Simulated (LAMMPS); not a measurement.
An MD run on a melt made from SiC (zinc blende), 512 atoms, at 1600 K and 0 GPa, brought to that temperature within a few picoseconds.

Model: classical MD, pair style meam, file SiC.meam (LAMMPS).

**Question.** What does the simulation give for the state found, the coordination number of C by C, the coordination number of C by Si?

**Answer.** state found: slow or partial motion within 42 ps, no clear phase; coordination number of C by C: 0.81 (counted to 1.98 Å); coordination number of C by Si: 3.47 (counted to 2.54 Å).

Caution: at ambient pressure real SiC sublimes or decomposes before or as it melts, so the starting melt is the model's. At 1600 K the atoms hardly diffuse: this is a quickly quenched, disordered network, not an equilibrium liquid or the stable crystal.
